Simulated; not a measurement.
HfO2: alloy series

Base system: HfO$_{2}$ (space group P4_2/nmc, No. 137).

```yaml
crystal:
  lattice:
    - [3.60443, 0.00000, 0.00000]
    - [0.00000, 3.60443, 0.00000]
    - [0.00000, 0.00000, 5.26427]
  atoms:
    - { symbol: Hf, position: [0.00000, 0.00000, 0.00000] }
    - { symbol: Hf, position: [0.50000, 0.50000, 0.50000] }
    - { symbol: O, position: [0.00000, 0.50000, 0.19324] }
    - { symbol: O, position: [0.00000, 0.50000, 0.69324] }
    - { symbol: O, position: [0.50000, 0.00000, 0.30676] }
    - { symbol: O, position: [0.50000, 0.00000, 0.80676] }
```

The other end (x = 1) is ZrO2 (space group P4_2/nmc, No. 137): 11.54 Å³/atom, gap 4.04 eV; this end may not be an ambient phase.

Zr replaces a fraction x of Hf; each row is one arrangement (x, atoms in the cell, starting space group or random), fully relaxed.

Computed with Kohn–Sham DFT with the PBE functional, run with PAW and 420 eV plane waves, no spin-orbit coupling.

```csv
change,band gap,volume per atom
base,4.67 eV,11.40 Å³
"x(Zr) = 0.25, 12 atoms, P-42m",4.44 eV,11.43 Å³
"x(Zr) = 0.25, 12 atoms, Pmm2",4.43 eV,11.43 Å³
"x(Zr) = 0.25, 12 atoms, P-4m2",4.35 eV,11.44 Å³
"x(Zr) = 0.5, 12 atoms, Pban",4.29 eV,11.47 Å³
"x(Zr) = 0.5, 12 atoms, P2_1/m (arrangement B)",4.28 eV,11.47 Å³
"x(Zr) = 0.5, 12 atoms, P2_1/m (arrangement A)",4.25 eV,11.47 Å³
"x(Zr) = 0.75, 12 atoms, Amm2",4.15 eV,11.51 Å³
"x(Zr) = 0.75, 12 atoms, Pmm2",4.15 eV,11.51 Å³
"x(Zr) = 0.75, 12 atoms, P-4m2",4.12 eV,11.51 Å³
```

Each cell is one ordered arrangement of few atoms, which overstates ordering effects compared with a random alloy. With Hf present, leaving out spin-orbit coupling can change the band edges. Whether these cells are dynamically stable was not tested. This is not the structure that HfO2 has at room temperature and ambient pressure. This is not the structure that ZrO2 has at room temperature and ambient pressure.
